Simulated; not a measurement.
Phonon-limited resistivity of LuCd$_{2}$ (P6/mmm) against temperature in μΩ·cm, PBEsol, DFPT electron-phonon coupling, linearised Boltzmann equation, harmonic crystal at a fixed cell. x, y and z are the axes of this cell:
```yaml
crystal:
  lattice:
    - [4.83504, 0.00000, 0.00000]
    - [-2.41752, 4.18727, 0.00000]
    - [0.00000, 0.00000, 3.30885]
  atoms:
    - { symbol: Lu, position: [0.00000, 0.00000, 0.00000] }
    - { symbol: Cd, position: [0.33333, 0.66667, 0.49997] }
    - { symbol: Cd, position: [0.66667, 0.33333, 0.50003] }
```

| T | ρ (x, y) | ρ (z) |
|---|---|---|
| 50 K | 2.1 | 1.72 |
| 77 K | 4.0 | 3.2 |
| 100 K | 5.6 | 4.4 |
| 150 K | 8.9 | [?] |
| 200 K | [?] | 9.4 |
| 250 K | 15.3 | 11.9 |
| 273 K | 16.8 | 13.0 |
| 300 K | 18.5 | 14.3 |
| 350 K | 22 | 16.7 |
| 400 K | 25 | 19.1 |

### Question
Fill in the missing entries.

### Answer

- 150 K, ρ (z): 7.0
- 200 K, ρ (x, y): 12.2

A metal at this level (no band gap). Only scattering by harmonic phonons is included (no impurities, grain boundaries, electron-electron scattering or thermal expansion). Spin-orbit coupling is left out, which matters with elements this heavy. The squared frequency of the phonon mode least converged on the k mesh is uncertain by about 75 %. The run warned that the eigensolver left some states short of its tolerance. Halving the electron mesh (20x20x24) moves the resistivity by up to 13 %. Smearing 0.20 eV; phonons on a 4x4x4 q mesh, which this run doesn't test and which matters most at low temperature.

Computed structure with no diffraction record at hand here (it may be known, metastable or hypothetical): LuCd2 (P6/mmm).
